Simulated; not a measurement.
Consider ZnGeP$_{2}$ in the chalcopyrite structure (space group I-42d, No. 122; a = 5.500 Å, c = 10.845 Å). Axes: x, y, z lie along a, b, c of the conventional cell.

(Cell as relaxed with PBE.)

Levels (PAW, earlier PAW set): PBE (420 eV, without spin-orbit coupling); PBEsol (420 eV, no spin-orbit coupling).

Each level relaxes its own structure.

| base | PBE | PBEsol |
|---|---|---|
| volume per atom | 20.50 Å³ | 19.69 Å³ |
| lattice parameter a | 5.500 Å | 5.424 Å |

It is then changed as follows: biaxial strain −1.90 %, plane normal [001], relaxed out of plane (Cartesian); in-plane vectors clamped, the third vector and the atoms free.

```csv
quantity,PBE,PBEsol
mean in-plane stress (compression positive),+2.6 GPa,?
volume per atom,20.06 Å³,?
```

Question: What does PBEsol give?

Answer: 
- mean in-plane stress (compression positive), PBEsol: +2.7 GPa
- volume per atom, PBEsol: 19.28 Å³

PBE's in-plane stress lies 0.18 GPa below PBEsol's; PBE's volume per atom lies 0.775 Å³ above PBEsol's (4.0 %). Neither level is exact; PBEsol is the comparison here, not a measurement.

No phonon test of stability was made.
